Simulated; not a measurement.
Start of a relaxation of monoclinic HfO2 (0 0 1) on alpha cristobalite (0 0 1) (film strained to the substrate, started from cuts of the bulks and a machine-learned relaxation; slabs Si8O14 and Hf12O24, which can lie off the formulas), prepared with a machine-learned potential:

```xyz
58
Lattice="5.0831 0.0000 -0.0007 0.0000 5.0831 0.0032 -0.4282 0.0208 32.7119" Properties=species:S:1:pos:R:3 pbc="T T T"
Si     1.0467     1.0311     4.7632
Si     4.2648     3.9911     1.1720
Si     3.5847     1.4731     2.9786
Si     1.5060     3.5745     6.5356
O      1.3010     2.0561     5.9951
O      2.0638     1.3304     3.5326
O      3.7972     2.9833     2.4263
O      4.6084     1.1939     4.2142
O      1.2417     4.5918     5.2941
O      3.8210     0.4126     1.7715
Si     1.0730     1.0317    11.8793
Si     4.0483     4.0298     8.3028
Si     3.6135     1.4887    10.0774
Si     1.5105     3.5874    13.7762
O      1.3226     2.0786    13.0920
O      2.1041     1.2913    10.6465
O      3.7780     3.0141     9.5461
O      4.6463     1.2046    11.2990
O      0.4908     3.8545     7.7732
O      1.2628     4.6059    12.4568
O      3.0326     3.7475     7.0654
O      3.8596     0.4681     8.8394
Hf     4.4327     2.8753    18.0822
Hf    -0.3614     0.3133    16.2420
Hf     1.8674     0.7491    18.6511
Hf     2.2910     3.3675    20.8214
O      3.0422     4.1094    18.9269
O      1.1223     5.0160    20.4567
O      0.5789     4.4853    17.7662
O      3.9852     3.5903    16.0780
O      0.7340     2.2995    19.6153
O      3.3455     1.7764    19.8791
O      3.3691     1.2057    17.2847
O      0.8558     1.7505    17.0428
Hf     4.4354     3.7812    23.5123
Hf    -0.2563     1.1622    21.2996
Hf     1.8948     1.5650    23.9764
Hf     2.2876     4.1890    26.1882
O      3.0452     4.9855    24.3433
O      1.1379     0.7838    25.8243
O      0.5028     0.3635    23.1349
O      3.6805     4.5662    21.6527
O      0.8006     3.1291    24.9238
O      3.4002     2.6411    25.2261
O      3.3425     2.2210    22.5561
O      0.8601     2.7106    22.2529
Hf     4.4015     4.6185    28.8312
Hf    -0.2469     1.9889    26.6641
Hf     1.8824     2.4931    29.4023
Hf     2.1622    -0.0057    31.2268
O      3.1274     0.8878    29.7041
O      1.4289     1.7883    31.3534
O      0.5068     1.2474    28.5399
O      3.6609     0.3437    27.0175
O      0.8240     4.1667    30.1804
O      3.3921     3.6290    30.4463
O      3.2855     3.0621    27.8656
O      0.8088     3.5816    27.5971
```

Method: PBE (plane waves to 420 eV, PAW). Spin–orbit coupling is left out; the runs are not spin-polarised. Its k-point mesh 5×5×1, Fermi–Dirac width 0.05 eV.

Held fixed: cell quantities a, b, gamma; free forces relaxed under 0.04 eV/Å.

Question: What does it relax into, and how much energy is released?

Answer: The energy falls by 3.198 eV, and the end has space group P1.

```xyz
58
Lattice="5.0824 0.0001 -0.0819 0.0001 5.0830 0.0095 -0.9503 0.0614 32.5536" Properties=species:S:1:pos:R:3 pbc="T T T"
Si     0.9366     1.8712     4.9888
Si     3.5526     4.8312     1.2939
Si     3.4312     2.2905     3.1692
Si     1.4214     4.4251     6.7588
O      1.1777     2.9108     6.1934
O      1.9107     2.1733     3.7029
O      3.6318     3.8064     2.5646
O      4.4897     2.0165     4.3483
O      1.1837     5.4326     5.4834
O      3.6400     1.2442     1.9157
Si     1.0645     1.8692    12.0922
Si     3.9770     4.8523     8.4958
Si     3.5573     2.2915    10.2749
Si     1.3330     4.4616    13.9442
O      1.1788     2.9176    13.3157
O      2.0398     2.2494    10.8288
O      3.8314     3.7970     9.7023
O      4.6118     1.9053    11.4311
O      0.4063     4.7646     7.9602
O      1.4278     5.4498    12.5887
O      2.9573     4.5268     7.2511
O      3.7023     1.2793     8.9904
Hf     4.0097     2.3400    17.9853
Hf    -0.7279     0.0178    15.7887
Hf     1.4157     0.2391    18.2429
Hf     1.8481     2.8630    20.5701
O      2.5371     3.6296    18.5595
O      0.6103     4.4237    20.0661
O     -0.0682     3.9853    17.2711
O      2.8639     4.4428    14.6175
O      0.3304     1.7251    19.4003
O      2.9009     1.2750    19.6089
O      2.9078     0.9776    16.9814
O      0.3359     1.4135    16.7874
Hf     4.0540     3.2397    23.2480
Hf    -0.6576     0.6042    21.0805
Hf     1.5281     1.0352    23.7223
Hf     1.9767     3.6697    25.9618
O      2.7196     4.4890    24.0838
O      0.7870     0.2322    25.5459
O      0.1649    -0.2122    22.8388
O      3.2360     4.0619    21.3672
O      0.4534     2.6067    24.6919
O      3.0556     2.1161    24.9338
O      2.9621     1.6924    22.2691
O      0.4675     2.1820    22.0088
Hf     4.1495     4.0777    28.5753
Hf    -0.5540     1.4610    26.4647
Hf     1.6157     1.9489    29.1819
Hf     2.0089    -0.5554    30.9830
O      2.9205     0.3811    29.4762
O      1.1563     1.1864    31.1151
O      0.2468     0.7000    28.2849
O      3.3376    -0.1593    26.7650
O      0.5969     3.6190    30.0113
O      3.1704     3.0674    30.1657
O      2.9987     2.5353    27.5874
O      0.5193     3.0648    27.3759
```
